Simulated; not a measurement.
Defect migration in AlRu (Pm-3m): Ru vacancy, neutral cell. All values below come from PBE, PAW (plane waves to 420 eV).

Settings: 54 host sites, the relaxed PBE lattice, a 2×2×2 k-point mesh shifted by half a step, smearing 0.10 eV, spin-restricted, no image-charge correction. Static, classical nuclei. Forms of the defect that were not tried may lie lower.

Barriers: single points on a 3×3×3 k-point mesh shifted by half a step at the bands' geometries (they differ from the bands' own by up to 0.09 eV, and are uncertain by about as much).

The step: one Ru atom jumps into the vacancy from a nearby Ru site; the atom moves 3.03 Å along (0.00, 0.00, 1.01) of the unit cell; the moving atom starts with neighbours 4 Al at 2.59, 4 Al at 2.60; 5 Ru at 2.99 Å and ends with 4 Al at 2.59, 4 Al at 2.60; 5 Ru at 2.99 Å.

### Question
Predict the migration barrier of this step from PBE, PAW.

### Answer
1.79 eV, the same both ways. At the saddle the moving atom has neighbours 4 Al at 2.40 Å. The saddle point's order was not checked, and it lies on a symmetry element of the cell, where a band can be held.
